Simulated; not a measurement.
# What isotropic strain +1.50 % does to HgSe

Start from HgSe in the zinc blende structure (space group F-43m, No. 216; a = 6.0630 Å).

One thing is altered: an isotropic linear strain of +1.50 %, atoms relaxed at fixed cell.

Calculations: unnamed code, LDA, PAW, cutoff 420 eV, spin-orbit coupling left out. Settings: 9×9×9 k-points, 0.05 eV Fermi–Dirac smearing.

```tsv
quantity	base	changed	shift
volume per atom	27.86 Å³	29.13 Å³	+1.27 Å³
space group	F-43m (No. 216)	F-43m (No. 216)	–
shortest interatomic distance	2.625 Å	2.665 Å	+0.0394 Å
energy relative to the base (free energy F)	0 meV/atom	+9.5 meV/atom	+9.5 meV/atom
pressure	0.0 GPa	-2.3 GPa	-2.3 GPa
band gap	zero	zero	–
```

Cost of the whole job for the changed cell (relaxation, final SCF and bands): around 6 core-seconds (rough).

With Hg present, leaving out spin-orbit coupling can change the band edges. Whether these cells are dynamically stable was not tested. The final runs are not spin-polarised. HgSe is known as a semimetal with inverted bands. In both cells here the s-like level at Γ lies below the threefold p-like level, which is only partly filled, so the gap is zero by symmetry, and isotropic strain keeps that symmetry.
